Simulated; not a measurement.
Related cells compared by their step of the vacuum level across the slab (top less bottom).

Cell A: a stack of composition In2C6Se3 built on C (graphite, P6₃/mmc) (0001), with 6 atoms on that crystal's sites, 11 atoms, hexagonal cell of 4.27 Å (15.8 Å²), symmetry P3m1 within 0.02 Å, 10.0 Å thick under 15 Å of vacuum, in-plane vectors held at the crystal's, which may strain the added film; planes from bottom to top: C6 | Se | In | Se | In | Se, in two parts with no bond between them, 3.5 Å apart at the widest; spin state with PBE: run without spin, k-point mesh 13×13×1.
```yaml
crystal:
  lattice:
    - [4.26944, 0.00000, 0.00000]
    - [2.13472, 3.69744, 0.00000]
    - [0.00000, 0.00000, 24.83394]
  atoms:
    - { symbol: C, position: [0.66663, 0.66670, 0.30605] }
    - { symbol: C, position: [0.66663, 0.33334, 0.30605] }
    - { symbol: C, position: [0.33337, 0.33334, 0.30605] }
    - { symbol: C, position: [0.33337, 0.99996, 0.30605] }
    - { symbol: C, position: [0.00000, 0.99996, 0.30605] }
    - { symbol: C, position: [0.00000, 0.66670, 0.30605] }
    - { symbol: Se, position: [0.00000, 0.33333, 0.44522] }
    - { symbol: In, position: [0.66667, 0.00000, 0.49081] }
    - { symbol: Se, position: [0.66667, 0.00000, 0.59302] }
    - { symbol: In, position: [0.33333, 0.66667, 0.65733] }
    - { symbol: Se, position: [0.00000, 0.33333, 0.70728] }
```

Cell B: a stack of composition In2C6Se3 built on C (graphite, P6₃/mmc) (0001), with 6 atoms on that crystal's sites, 11 atoms, hexagonal cell of 4.27 Å (15.8 Å²), symmetry P3m1 within 0.02 Å, 9.9 Å thick under 15 Å of vacuum, in-plane vectors held at the crystal's, which may strain the added film; planes from bottom to top: C6 | Se | In | Se | In | Se, in two parts with no bond between them, 3.4 Å apart at the widest; spin state with PBE: run without spin, k-point mesh 13×13×1.
```yaml
crystal:
  lattice:
    - [4.26944, 0.00000, 0.00000]
    - [2.13472, 3.69744, 0.00000]
    - [0.00000, 0.00000, 24.83394]
  atoms:
    - { symbol: C, position: [0.66662, 0.66673, 0.30835] }
    - { symbol: C, position: [0.66662, 0.33332, 0.30835] }
    - { symbol: C, position: [0.33339, 0.33332, 0.30835] }
    - { symbol: C, position: [0.33339, 0.99995, 0.30835] }
    - { symbol: C, position: [0.99999, 0.99995, 0.30835] }
    - { symbol: C, position: [0.99999, 0.66673, 0.30835] }
    - { symbol: Se, position: [0.00000, 0.33333, 0.70891] }
    - { symbol: In, position: [0.66667, 0.00000, 0.66368] }
    - { symbol: Se, position: [0.66667, 0.00000, 0.56112] }
    - { symbol: In, position: [0.33333, 0.66667, 0.49753] }
    - { symbol: Se, position: [0.00000, 0.33333, 0.44727] }
```

All numbers come from an electronic-structure code, plane waves with PAW, its PAW set soft_1, cutoff 420 eV, 500 eV for r2SCAN. The structures are at rest with PBE+D3(BJ), within the held lattices; other levels are single points on them. Neutral cells; Fermi-Dirac smearing of at most 0.10 eV in the solids, energies taken to zero width. The lattices are those relaxed with PBE+D3(BJ) or held as stated, so at other levels the solids can be strained, which adds to the spread. No structure search was made; lower ones may exist. Spin-orbit coupling is left out. No correction for cell size. A dispersion term ran beside these levels; it doesn't touch the electrons. The step measures the slab's dipole per area along the normal.

Question: Give the step of the vacuum level across the slab (top less bottom) (eV) at the level r2SCAN, cell by cell.

Answer: 
| cell | r2SCAN |
|---|---|
| A | 1.65 |
| B | -0.25 |

With r2SCAN the value of A exceeds that of B by 1.9 eV.

Question: Does the picture change with the functional?

Answer: 
| cell | PBE |
|---|---|
| A | 1.52 |
| B | -0.10 |

With PBE the value of A exceeds that of B by 1.62 eV.
